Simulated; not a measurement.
**Ti on the (0001) surface of wurtzite GaN (2x2 Ga adatom at T4; a constructed slab, bottom: 3 H on 4 bottom sites), one in a cell of 36 Å², started at the site 'over Ga at depth 1.7 Å'**

Host crystal: wurtzite GaN, with a band gap (PBE, scalar-relativistic without spin-orbit coupling).

The numbers are results of PBE (plane waves to 420 eV, PAW), not measurements.

Model: 45-atom slab, 13.9 Å thick at the start with caps and adatoms under the adsorbate (thin: gaps and levels are the slab's own), 4x4x1 mesh, Fermi-Dirac 0.01 eV, dipole correction, 23 atoms held, the rest relaxed; start symmetry kept, larger cells not searched; spin-polarised, ending with about 2.0 μB a cell; orders that need a larger cell were not tried, no spin-orbit, no U, no dispersion correction. At the end it is bonded to 3 Ga. In PBE this state lies 0.63 eV over the lowest of the starts that converged ('hollow Ga-Ga-Ga over Ga at depth 2.1 Å').

* **adsorption energy against an atom of hcp Ti**: 47.6 kcal/mol
* **gap of the slab on its k-mesh**: 0.12 eV
* **highest filled level below the top vacuum level**: 3.37 eV
* **change of the step from the bottom to the top vacuum level, against the clean slab**: -1.00 eV
* **energy released by relaxation**: 1.84 eV
* **height of the binding atom over the mean of the host atoms within 0.3 Å of the top one**: -0.177 Å
* **magnetic moment of the cell**: 2.00 μB
* **nearest host atoms of the binding atom**: Ga at 2.78 Å, Ga at 2.82 Å, Ga at 2.82 Å
* **largest move of a host atom**: 0.61 Å
* **caution**: the clean host was not checked against rearrangement in a larger or rattled cell
* **note**: in the relaxation the adsorbate left its starting site by 1.8 Å

A negative adsorption energy means that the adsorbate is more stable on the surface than in its reference.
